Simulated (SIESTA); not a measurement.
Short convergence ladders for a (111) slab of HfO2 (cut from a parent of space group no. 225; 6 atoms in the cell)

```xyz
6
Lattice="3.5813 0.0000 0.0000 1.7907 3.1015 0.0000 0.0000 0.0000 18.3862" Properties=species:S:1:pos:R:3 pbc="T T T"
Hf     3.5813     2.0677     7.7310
Hf     0.0000     0.0000    10.6551
O      1.7907     1.0338     7.0000
O      0.0000     0.0000     8.4620
O      3.5813     2.0677     9.9241
O      1.7907     1.0338    11.3862
```

Base method: GGA PBE, numerical atomic orbitals DZP, PseudoDojo PBE standard norm-conserving potentials (rewritten from UPF to PSML) run with SIESTA.

Base settings: XC.functional = GGA; XC.authors = PBE; potentials = PseudoDojo PBE standard; PAO.BasisSize = DZP; PAO.EnergyShift = 0.005 Ry; MeshCutoff = 350 Ry; kgrid.MonkhorstPack = 4 4 1; OccupationFunction = FD; ElectronicTemperature = 232.09 K; MaxSCFIterations = 150.

**The k-point mesh**

Only quantities that move along the ladder and can be compared are tabulated.

| kgrid.MonkhorstPack | free energy less the last step's (meV/atom) | largest difference of a force vector from the last step's (eV/Å) | gap on the mesh (eV) |
|---|---|---|---|
| 2 2 1 | 92.96 | 0.495 | 4.092 |
| 3 3 1 | 3.32 | 0.039 | 4.206 |
| 4 4 1 | 0.54 | 0.006 | 4.187 |
| 5 5 1 | 0.10 | 0.000 | 4.140 |
| 6 6 1 | 0.02 | 0.000 | 4.187 |
| 7 7 1 | 0.01 | 0.000 | 4.149 |
| 8 8 1 | 0.00 | 0.000 | 4.151 |
| 9 9 1 | 0.00 | 0.000 | 4.148 |
| 11 11 1 | 0.00 | 0.000 | 4.147 |
| 12 12 1 | 0.00 | 0.000 | 4.143 |
| 14 14 1 | 0.00 | 0.000 | 4.142 |
| 17 17 1 | 0.00 | 0.000 | 4.142 |
| 20 20 1 | 0.00 | 0.000 | 4.141 |

Coarsest kgrid.MonkhorstPack that holds the free energy within 5 meV/atom of the last step, with all finer ones: 3 3 1; the step before is off by 93 meV/atom.

Coarsest kgrid.MonkhorstPack that holds the forces within 0.005 eV/Å of the last step, with all finer ones: 5 5 1; the step before is off by 0.006 eV/Å.

The gap on the mesh jumps up and down from mesh to mesh; it is no smooth measure of convergence.

**The depth of the slab**

On a (111) slab of HfO2 (cut from a parent of space group no. 225; 3 atoms in the cell), and deeper slabs.

Surface energy = (E_slab − N e_bulk)/2A, with e_bulk from the bulk crystal on its finest mesh (5588 k-points); errors per atom of slab and bulk, whose meshes differ, grow with N. The bulk cell stands at 8.0 GPa at this level, so the slab is strained in the plane.

The mesh stays at the base's, so the ladder's end is converged at best in this setting alone.

Only quantities that move along the ladder and can be compared are tabulated; forces are left out, as grid noise moves with the cell.

```tsv
atoms	unrelaxed surface energy (J/m²)	gap on the mesh (eV)
3	1.233	3.361
6	1.021	4.187
9	1.031	3.976
12	1.031	3.899
15	1.032	3.836
18	1.032	3.791
21	1.033	3.762
24	1.034	3.742
```

Smallest size that holds the unrelaxed surface energy within 0.1 J/m² of the last step, with all finer ones: 6; the step before is off by 0.20 J/m².

On the base run: the starting cell has typed, rounded lattice constants, without a prior relaxation at this level. The slab is cut from that crystal, and its faces are unrelaxed. Its lattice was rescaled by up to half a per cent. Spin-orbit coupling is off. Spin polarisation is off, though cut faces can carry moments; a gap of a slab can lie between surface states. Values carry the incompleteness of an atom-centred basis.
